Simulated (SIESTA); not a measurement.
# Short convergence ladders for the (001) slab of MoSi2 (cut from a parent of space group no. 139; 6 atoms in the cell)

```
CELL_PARAMETERS angstrom
      3.19395     0.00000     0.00000
      0.00000     3.19395     0.00000
      0.00000     0.00000    20.48291
ATOMIC_POSITIONS crystal
  Si 0.50000 0.50000 0.65825
  Si 0.00000 0.00000 0.34175
  Mo 0.00000 0.00000 0.59533
  Si 0.00000 0.00000 0.46759
  Si 0.50000 0.50000 0.53241
  Mo 0.50000 0.50000 0.40466
```

Base method: GGA PBE, numerical atomic orbitals DZP, PseudoDojo PBE standard norm-conserving potentials (rewritten from UPF to PSML) run with SIESTA.

Base settings: XC.functional = GGA; XC.authors = PBE; potentials = PseudoDojo PBE standard; PAO.BasisSize = DZP; PAO.EnergyShift = 0.01 Ry; MeshCutoff = 300 Ry; kgrid.MonkhorstPack = 5 5 1; OccupationFunction = MP; OccupationMPOrder = 0; ElectronicTemperature = 100 meV.

Core times come from one kind of shared machine, to one figure; runs under 30 s give none.

**The vacuum**

The mesh stays at the base's, so the ladder's end is converged at best in this setting alone.

Only quantities that move along the ladder and can be compared are tabulated; forces are left out, as grid noise moves with the cell.

```csv
vacuum between outermost atoms (Å),free energy less the last step's (meV/atom)
3.0,-90.55
5.0,-10.79
14.0,-0.01
30.0,0.00
```

Smallest vacuum between outermost atoms (Å) that holds the free energy within 2 meV/atom of the last step, with all finer ones: 14.0; the step before is off by 11 meV/atom.

**The cutoff of the real-space grid**

The mesh stays at the base's, so the ladder's end is converged at best in this setting alone.

Only quantities that move along the ladder and can be compared are tabulated.

| MeshCutoff | largest difference of a force vector from the last step's (eV/Å) | core time / last (rough) |
|---|---|---|
| 150 Ry (156 Ry used) | 0.022 | – |
| 210 Ry (213 Ry used) | 0.009 | 0.4 |
| 300 Ry (307 Ry used) | 0.003 | 0.8 |
| 600 Ry (624 Ry used) | 0.000 | 1 |

Coarsest MeshCutoff that holds the forces within 0.01 eV/Å of the last step, with all finer ones: 210 Ry (213 Ry used), at about 0.4 of the last step's time; the step before is off by 0.022 eV/Å.

On the base run: the starting cell has typed, rounded lattice constants, without a prior relaxation at this level. The slab is cut from that crystal, and its faces are unrelaxed. Its lattice was rescaled by up to half a per cent. Spin polarisation is off. Values carry the incompleteness of an atom-centred basis. Without a gap this mesh is coarse (it stands for a supercell whose shortest in-plane vector is 16 Å).
